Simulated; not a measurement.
Base system: Sr in the fcc (Cu type) structure (space group Fm-3m, No. 225; a = 6.029 Å).

(Cell as relaxed with PBE.)

Levels (PAW, earlier PAW set): PBE (420 eV, no SOC); r2SCAN (500 eV, without spin-orbit coupling).

Each level relaxes its own structure.

```tsv
quantity	PBE	r2SCAN
volume per atom	54.78 Å³	56.75 Å³
lattice parameter a	6.029 Å	6.100 Å
band gap	zero	zero
```

PBE's volume per atom lies 1.97 Å³ below r2SCAN's (3.5 %); PBE's lattice parameter a lies 0.071 Å below r2SCAN's (1.2 %); the two agree on the band gap. Neither level is exact; r2SCAN is the comparison here, not a measurement.

Whether these cells are dynamically stable was not tested.
